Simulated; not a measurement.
Antifluorite Na₂O was calculated with r²SCAN0 (PAW).

Settings: plane-wave cutoff 520 eV, 8×8×8 k mesh, Fermi–Dirac smearing 0.01 eV, scalar-relativistic PAW data made under PBE.

Energies at three volumes about the minimum:

```
V (Å³/atom)  E − E_lowest (meV/atom)
-----------  -----------------------
13.178                          1.40
13.407                          0.00
13.854                          1.27
```

Q: Fit a parabola by hand: where is the minimum, what lattice constant follows, and what is the bulk modulus?

A: Slopes: (0.00 − 1.40)/(13.407 − 13.178) = -6.114 and (1.27 − 0.00)/(13.854 − 13.407) = 2.841 meV/Å³. Curvature E″ = 2 × (2.841 − (-6.114))/(13.854 − 13.178) = 26.494 meV/Å⁶. From the middle of the first interval, the slope vanishes at V0 = 13.2925 − (-6.114)/26.494 = 13.523 Å³/atom. B = V0 E″ = 13.523 × 26.494 meV/Å³ × 0.1602 GPa per meV/Å³ = 57.4 GPa. With 12 atoms in the cube, a = (12 × 13.523)^(1/3) = 5.454 Å. The full Birch–Murnaghan fit to all volumes gives V0 = 13.516 Å³/atom and B0 = 56.5 GPa.

Measured, for comparison: lattice constant a 5.55 Å (room temperature, not corrected to a static lattice; as tabulated in Shukla et al. (1998), arXiv:cond-mat/9803380).

The program is an electronic-structure code.
